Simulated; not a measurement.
Band offset of SrTiO3/SrZrO3 (001) on SrTiO3 by the potential line-up, from a (001) superlattice of 4 unit cells of SrTiO3 and 4 of SrZrO3 (both in the cubic perovskite type), in-plane lattice that of SrTiO3 strained by +1 %; the cell holds Sr8O24Ti4Zr4 (SrZrO3 held in this type, which need not be the stable form; untilted and non-polar, as the cell's symmetry holds it, where a distortion can lie lower). Offsets are the edge of SrZrO3 less that of SrTiO3.

Methods: PBE (plane waves to 420 eV, PAW); HSE06 (plane waves to 420 eV, PAW). Geometries and values that name no level are of the first. Scalar-relativistic, without spin–orbit coupling; the runs are not spin-polarised; PBE gaps are too small against experiment. Its k-point mesh 6×6×1, Fermi–Dirac width 0.01 eV. HSE06 ran on meshes of its own (5×5×5); its edges and gaps are taken over the mesh and over extra points off it, mostly where PBE has its edges.

```json
[
 {"quantity (eV)": "valence edge over the bulk's mean potential (HSE06)", "SrTiO3": "4.702", "SrZrO3": "5.088"},
 {"quantity (eV)": "conduction edge over the same (HSE06)", "SrTiO3": "7.922", "SrZrO3": "9.916"}
]
```

In the superlattice the mean electrostatic potential energy in SrZrO3 lies -0.536 eV against that in SrTiO3 (PBE).

Q: Work out the offsets and the type of alignment.

A: Valence: 5.088 − (4.702) + (-0.536) = -0.15 eV. Conduction: 9.916 − (7.922) + (-0.536) = +1.46 eV. The junction is type I (straddling).
